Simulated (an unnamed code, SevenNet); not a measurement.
## Ladder of methods for the bulk modulus B0 of fcc Yb

Reference value: 16.3 GPa (measured, temperature not stated, not corrected to a static lattice; as tabulated in doi:10.1007/BF02743909 (ytterbium under pressure), abstract).

```
level (code)           value (GPa)  cell (Å³/atom)  difference (%)
---------------------  -----------  --------------  --------------
SevenNet-0                    13.4           40.68           -17.8
LDA (unnamed code)                  24.0           29.66             +47
PBE (unnamed code)                  19.1           35.65           +17.2
revPBE (unnamed code)               17.1           37.86            +4.9
PBE-D3(BJ) (unnamed code)           20.7           32.98             +27
PBE-D4 (unnamed code)               20.1           34.06             +23
r²SCAN-D4 (unnamed code)            20.7           34.73             +27
r²SCAN+rVV10 (unnamed code)         21.2           34.05             +30
HSE06 (unnamed code)                13.0           43.42             -20
```

The reference's temperature isn't stated, so close values are not ranked against it. Other measurements of ytterbium's bulk modulus lie lower than this one, so the negative differences (SevenNet-0, HSE06) don't show that these levels are too soft. Too stiff by more than 28 % (a bound picked here): LDA (+47 %), r²SCAN+rVV10 (+30 %).

The reference isn't brought to a static lattice, while the calculations are for one, so the differences are not the levels' errors alone. A static lattice is as a rule stiffer than a warm one, by over a tenth in soft solids.  Each level is taken at its own relaxed cell. Cutoffs and k meshes differ between the levels. The unnamed code's density-functional and Hartree–Fock values are scalar-relativistic unless marked +SOC, with PAW data made under PBE.

Machine-learned potentials (SevenNet-0) are trained on DFT data: a solid inside that data is no test of them.

Differences are worked out from the printed values.

The unnamed code is a program for electronic structure.
